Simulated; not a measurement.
Start of a relaxation of (Bi,Sb)2O2Se alloy cell Bi3O4SbSe2 (Bi2O2Se type start), prepared with a machine-learned potential:

```
CELL_PARAMETERS angstrom
      1.94571    -1.92834    -6.31260
     -0.00199    -7.73667     0.00688
     -7.77410    -0.00199     0.00346
ATOMIC_POSITIONS crystal
  Sb 0.33026 0.66840 0.32763
  Bi 0.28219 0.67444 0.82263
  Bi 0.28702 0.17820 0.32023
  Bi 0.29017 0.17917 0.82372
  Bi 0.71781 0.82556 0.17737
  Sb 0.66974 0.83159 0.67237
  Bi 0.70983 0.32083 0.17628
  Bi 0.71298 0.32180 0.67977
  Se 0.01925 0.47686 0.51633
  Se 0.99961 0.49068 0.00227
  Se 0.98075 0.02314 0.48367
  Se 0.00039 0.00932 0.99773
  O  0.49741 0.63036 0.13079
  O  0.49105 0.63477 0.61849
  O  0.50270 0.12047 0.12680
  O  0.50348 0.11293 0.62453
  O  0.49652 0.38707 0.37547
  O  0.49730 0.37953 0.87321
  O  0.50895 0.86523 0.38151
  O  0.50258 0.86964 0.86921
```

These are PBE (plane waves to 420 eV, PAW) values and carry that method's errors. Scalar-relativistic, without spin–orbit coupling. Its k-point mesh 4×3×3, Fermi–Dirac width 0.01 eV.

Held fixed: nothing of the cell; free forces relaxed under 0.03 eV/Å.

### Question
What does it relax into, and how much energy is released?

### Answer
The energy falls by 0.135 eV, and the end has space group P-1.

```
CELL_PARAMETERS angstrom
      1.98734    -2.02082    -6.28518
      0.01652    -7.83271    -0.07143
     -7.80020     0.01666     0.04094
ATOMIC_POSITIONS crystal
  Sb 0.33092 0.67353 0.32885
  Bi 0.28515 0.67759 0.81747
  Bi 0.27043 0.20998 0.31189
  Bi 0.29559 0.18464 0.82359
  Bi 0.71485 0.82241 0.18253
  Sb 0.66908 0.82647 0.67115
  Bi 0.70441 0.31536 0.17641
  Bi 0.72957 0.29002 0.68811
  Se 0.02241 0.48374 0.50397
  Se 0.01351 0.48296 0.00226
  Se 0.97759 0.01626 0.49603
  Se 0.98649 0.01704 0.99774
  O  0.49532 0.63319 0.12882
  O  0.48490 0.64427 0.61680
  O  0.50672 0.12058 0.12693
  O  0.50823 0.11010 0.62758
  O  0.49177 0.38990 0.37242
  O  0.49328 0.37942 0.87307
  O  0.51510 0.85573 0.38320
  O  0.50468 0.86681 0.87118
```
